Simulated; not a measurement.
The reference is ZnSiP2 in the chalcopyrite structure (space group I-42d, No. 122; a = 5.353 Å, c = 10.445 Å). Axes: x, y, z lie along a, b, c of the conventional cell.

Computed with PBEsol (PAW; 420 eV plane waves; no spin-orbit coupling).

Before the change:

- Valence-band top at Γ = 0.00, -0.12, -0.12 eV
- Hole mass = 0.16 mₑ along c, 0.37 mₑ across (at Γ)
- Smallest direct gap = 1.16 eV

Perturbation: the cell is compressed by 1.50 % along x with no lateral relaxation, atoms relaxed at fixed cell.

### Question
What does the calculation give for the valence-band top at Γ, hole mass and smallest direct gap after the change?

### Answer
The valence-band top at Γ (three highest levels, from the VBM) changes from 0.00, -0.12, -0.12 eV to 0.00, -0.04, -0.13 eV; the hole mass becomes 0.17 mₑ along z, 0.37 mₑ across (at Γ) (base: 0.16 mₑ along c, 0.37 mₑ across (at Γ)); the smallest direct gap rises by 0.02 eV, from 1.16 eV to 1.18 eV.

The cells carry an imposed strain or load. Effective masses come from finite differences of ±0.01 Å⁻¹. No phonon test of stability was made.
